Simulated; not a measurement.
A structure of (KMgF3)4/(KZnF3)4 cubic perovskite (001) superlattice on KMgF3 (KMgF3 and KZnF3 held in this type, which need not be the stable form; untilted and non-polar, as the cell's symmetry holds it, where a distortion can lie lower) off equilibrium:

```
CELL_PARAMETERS angstrom
      4.05387     0.00000     0.00000
      0.00000     4.05387     0.00000
      0.00000     0.00000    32.97551
ATOMIC_POSITIONS crystal
  K  0.00000 0.00000 0.00000
  F  0.50000 0.50000 0.00000
  Mg 0.50000 0.50000 0.06147
  F  0.50000 0.00000 0.06147
  F  0.00000 0.50000 0.06147
  K  0.00000 0.00000 0.12294
  F  0.50000 0.50000 0.12294
  Mg 0.50000 0.50000 0.18440
  F  0.50000 0.00000 0.18440
  F  0.00000 0.50000 0.18440
  K  0.00000 0.00000 0.24587
  F  0.50000 0.50000 0.24587
  Mg 0.50000 0.50000 0.30734
  F  0.50000 0.00000 0.30734
  F  0.00000 0.50000 0.30734
  K  0.00000 0.00000 0.36881
  F  0.50000 0.50000 0.36881
  Mg 0.50000 0.50000 0.43028
  F  0.50000 0.00000 0.43028
  F  0.00000 0.50000 0.43028
  K  0.00000 0.00000 0.49174
  F  0.50000 0.50000 0.49174
  Zn 0.50000 0.50000 0.55528
  F  0.50000 0.00000 0.55528
  F  0.00000 0.50000 0.55528
  K  0.00000 0.00000 0.61881
  F  0.50000 0.50000 0.61881
  Zn 0.50000 0.50000 0.68234
  F  0.50000 0.00000 0.68234
  F  0.00000 0.50000 0.68234
  K  0.00000 0.00000 0.74587
  F  0.50000 0.50000 0.74587
  Zn 0.50000 0.50000 0.80940
  F  0.50000 0.00000 0.80940
  F  0.00000 0.50000 0.80940
  K  0.00000 0.00000 0.87294
  F  0.50000 0.50000 0.87294
  Zn 0.50000 0.50000 0.93647
  F  0.50000 0.00000 0.93647
  F  0.00000 0.50000 0.93647
```

The numbers are results of PBE (plane waves to 420 eV, PAW), not measurements. Scalar-relativistic, without spin–orbit coupling. Its k-point mesh 6×6×1, Fermi–Dirac width 0.01 eV.

Question: What forces act on the atoms (eV/Å, in the order given), and what is the pressure?

Answer: 
| atom | Fx | Fy | Fz |
|---|---|---|---|
| K1 | 0.000 | 0.000 | -0.110 |
| F2 | 0.000 | 0.000 | 0.079 |
| Mg3 | 0.000 | 0.000 | 0.017 |
| F4 | 0.000 | 0.000 | 0.002 |
| F5 | 0.000 | 0.000 | 0.002 |
| K6 | 0.000 | 0.000 | 0.000 |
| F7 | 0.000 | 0.000 | 0.000 |
| Mg8 | 0.000 | 0.000 | 0.000 |
| F9 | 0.000 | 0.000 | 0.000 |
| F10 | 0.000 | 0.000 | 0.000 |
| K11 | 0.000 | 0.000 | 0.000 |
| F12 | 0.000 | 0.000 | 0.000 |
| Mg13 | 0.000 | 0.000 | 0.000 |
| F14 | 0.000 | 0.000 | 0.000 |
| F15 | 0.000 | 0.000 | 0.000 |
| K16 | 0.000 | 0.000 | 0.000 |
| F17 | 0.000 | 0.000 | 0.000 |
| Mg18 | 0.000 | 0.000 | -0.017 |
| F19 | 0.000 | 0.000 | -0.002 |
| F20 | 0.000 | 0.000 | -0.002 |
| K21 | 0.000 | 0.000 | 0.110 |
| F22 | 0.000 | 0.000 | -0.079 |
| Zn23 | 0.000 | 0.000 | -0.006 |
| F24 | 0.000 | 0.000 | -0.004 |
| F25 | 0.000 | 0.000 | -0.004 |
| K26 | 0.000 | 0.000 | 0.000 |
| F27 | 0.000 | 0.000 | 0.001 |
| Zn28 | 0.000 | 0.000 | 0.000 |
| F29 | 0.000 | 0.000 | 0.000 |
| F30 | 0.000 | 0.000 | 0.000 |
| K31 | 0.000 | 0.000 | 0.000 |
| F32 | 0.000 | 0.000 | 0.000 |
| Zn33 | 0.000 | 0.000 | 0.000 |
| F34 | 0.000 | 0.000 | 0.000 |
| F35 | 0.000 | 0.000 | 0.000 |
| K36 | 0.000 | 0.000 | 0.000 |
| F37 | 0.000 | 0.000 | -0.001 |
| Zn38 | 0.000 | 0.000 | 0.006 |
| F39 | 0.000 | 0.000 | 0.004 |
| F40 | 0.000 | 0.000 | 0.004 |

Pressure: 0.86 GPa.
